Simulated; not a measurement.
Starting geometry of a relaxation of a model of amorphous Ge12Sb12Te30S3, as a machine-learned potential (CHGNet) left it. It is a model cell: composition and starting density were chosen by hand, and all elements were melted together.

```
CELL_PARAMETERS angstrom
     12.23410     0.00000     0.00000
      0.00000    12.23410     0.00000
      0.00000     0.00000    12.23410
ATOMIC_POSITIONS crystal
  Ge 0.75638 0.39529 0.19886
  Ge 0.41220 0.24931 0.65032
  Ge 0.13669 0.30513 0.70832
  Ge 0.49919 0.12795 0.06907
  Ge 0.64062 0.84387 0.54032
  Ge 0.13600 0.02396 0.73040
  Ge 0.10413 0.05034 0.05299
  Ge 0.07271 0.77717 0.92987
  Ge 0.76922 0.71038 0.82005
  Ge 0.46358 0.59818 0.72766
  Ge 0.03524 0.47491 0.40838
  Ge 0.34411 0.05370 0.25718
  Sb 0.10734 0.15771 0.41009
  Sb 0.62317 0.30507 0.81262
  Sb 0.41599 0.42919 0.19849
  Sb 0.51509 0.95084 0.78721
  Sb 0.58923 0.40631 0.46598
  Sb 0.38647 0.72748 0.08610
  Sb 0.22941 0.47877 0.91894
  Sb 0.75958 0.13476 0.38055
  Sb 0.78733 0.94792 0.09283
  Sb 0.91215 0.47536 0.94573
  Sb 0.96263 0.92340 0.40595
  Sb 0.94256 0.71121 0.64442
  Te 0.63453 0.62686 0.55671
  Te 0.21190 0.34375 0.32022
  Te 0.91849 0.12194 0.18172
  Te 0.26330 0.89850 0.97290
  Te 0.61012 0.56882 0.23698
  Te 0.94291 0.68347 0.39596
  Te 0.45789 0.42382 0.94494
  Te 0.25982 0.66803 0.78665
  Te 0.50571 0.92226 0.17185
  Te 0.06169 0.49973 0.64229
  Te 0.15310 0.93153 0.26014
  Te 0.86571 0.73270 0.03226
  Te 0.37827 0.46036 0.56636
  Te 0.07017 0.28655 0.91939
  Te 0.34490 0.11440 0.81298
  Te 0.83080 0.36088 0.43537
  Te 0.12246 0.85640 0.58166
  Te 0.99000 0.16579 0.62252
  Te 0.33198 0.12114 0.48891
  Te 0.56148 0.73812 0.89909
  Te 0.77412 0.48215 0.75206
  Te 0.37155 0.63786 0.30824
  Te 0.79675 0.89877 0.68872
  Te 0.72234 0.89200 0.33144
  Te 0.16456 0.62568 0.09826
  Te 0.57575 0.23704 0.25695
  Te 0.42920 0.87783 0.58390
  Te 0.63066 0.18962 0.59349
  Te 0.68518 0.08163 0.91714
  Te 0.97030 0.46233 0.17701
  S  0.31226 0.16480 0.10631
  S  0.01395 0.96586 0.88789
  S  0.74516 0.36740 0.01078
```

Method: PBE-D3(BJ), scalar-relativistic without spin-orbit coupling, PAW (unnamed code default set, large-core Te) (plane waves to 420 eV). Sampling: one k-point at (1/4, 1/4, 1/4); Fermi-Dirac width 0.05 eV; no spin polarisation. The cell may change its volume and shape.

Bonds are counted up to Ge-Ge 2.85 Å, Ge-Sb 3.11 Å, Ge-Te 3.12 Å, Ge-S 2.70 Å, Sb-Sb 3.28 Å, Sb-Te 3.42 Å, Sb-S 2.93 Å, Te-Te 3.31 Å, Te-S 2.92 Å, S-S 2.39 Å.

**Question.** What does the relaxation do?

**Answer.** The energy falls by 140 meV/atom in 54 steps, and the largest force component goes from 0.86 to 0.023 eV/Å. The run converged. The volume changes by -6.4 %, to 1714.3 Å³ (the energy change holds a step of up to some meV/atom where a fresh plane-wave basis is taken at the new cell). Stress components of up to 0.0 GPa stay. Mean coordination at one set of cut-offs (metal atoms count anions alone where O, N, F or Cl are present): Ge 4.17 to 4.00, Sb 4.50 to 4.92, Te 3.30 to 3.40, S 2.33 to 2.33.

**Question.** How do the atoms move (Å, apart from the cell's own change and a common shift)?

**Answer.** 
```tsv
atom	dx	dy	dz
Sb21	-0.28	-0.38	-1.52
Te54	-0.22	-1.34	0.62
Te48	-1.49	-0.11	-0.03
S56	-0.32	-0.94	-1.01
Sb15	0.28	1.32	0.32
Te39	0.54	0.92	0.62
Sb22	0.71	-0.68	0.69
Te38	-0.31	-1.14	0.00
Te35	0.96	-0.68	-0.05
Te47	-0.43	0.49	-0.97
Te46	-0.17	0.59	0.94
Te27	-0.57	-0.79	-0.53
Te33	0.45	0.42	-0.91
Te45	0.92	-0.35	0.48
Ge10	-0.22	-0.91	-0.53
Ge7	0.76	0.35	0.61
Ge4	0.17	0.91	-0.42
Te53	0.52	0.66	-0.55
Te40	-0.24	-0.24	0.92
Te29	0.89	0.31	0.20
Sb14	-0.60	0.41	-0.61
Te51	-0.36	-0.04	0.82
Ge2	-0.79	-0.21	-0.38
Sb23	0.17	0.41	-0.78
Ge11	-0.49	0.16	0.70
Te31	0.65	0.38	0.43
Te26	-0.43	0.73	0.18
Ge9	0.62	-0.45	0.39
Sb20	-0.25	-0.68	-0.41
Sb19	0.45	-0.37	0.58
Sb16	0.51	0.62	-0.11
Te37	-0.64	-0.08	-0.47
Te36	0.27	-0.65	0.24
Te52	-0.60	-0.29	-0.25
Te43	-0.58	-0.25	-0.31
Sb13	-0.57	0.32	0.26
S55	-0.01	0.48	0.47
Te41	-0.05	0.13	-0.65
Te49	0.33	-0.37	0.42
Sb17	0.11	0.53	-0.33
Ge5	-0.59	-0.15	-0.04
Te32	0.37	-0.27	0.37
Te28	0.09	0.45	-0.37
Te25	0.21	-0.11	0.51
Ge12	0.54	0.10	0.08
Sb24	-0.23	0.43	-0.18
Te44	0.44	0.11	-0.23
Te50	-0.30	0.32	0.27
Te42	-0.27	-0.07	0.39
Ge6	0.04	-0.33	-0.32
Sb18	0.11	0.42	-0.09
Te30	-0.39	0.14	0.08
Te34	0.13	0.18	0.28
Ge1	-0.27	-0.21	-0.09
Ge3	-0.02	-0.25	0.24
Ge8	0.29	-0.06	-0.04
S57	0.14	0.14	0.07
```
